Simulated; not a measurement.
# Response to strain in PbTiO3

Consider PbTiO$_{3}$ (space group P4mm, No. 99; a = 3.860 Å, c = 4.260 Å). Axes: x, y, z lie along a, b, c of the conventional cell.

Strains are applied to the cell and any free atomic positions relax; under biaxial strain the out-of-plane vector relaxes too; under stress the whole cell relaxes.

Computed with PBEsol (PAW, scalar-relativistic without spin-orbit coupling).

```tsv
change	volume per atom	width of the top valence band	band gap
base	12.70 Å³	1.52 eV	1.70 eV
biaxial strain −1.42 %, plane normal [001], relaxed out of plane	(withheld)	(withheld)	(withheld)
uniaxial stress, 1 GPa tension along z	13.30 Å³	1.59 eV	1.79 eV
uniaxial stress, 2 GPa compression along z	12.28 Å³	1.46 eV	1.64 eV
```

### Question
Complete the table.

### Answer

- biaxial strain −1.42 %, plane normal [001], relaxed out of plane, volume per atom: 12.97 Å³
- biaxial strain −1.42 %, plane normal [001], relaxed out of plane, width of the top valence band: 1.61 eV
- biaxial strain −1.42 %, plane normal [001], relaxed out of plane, band gap: 1.73 eV

With Pb present, leaving out spin-orbit coupling can change the band edges. Beyond what the load breaks, stability against distortions was not tested. The final runs are not spin-polarised.
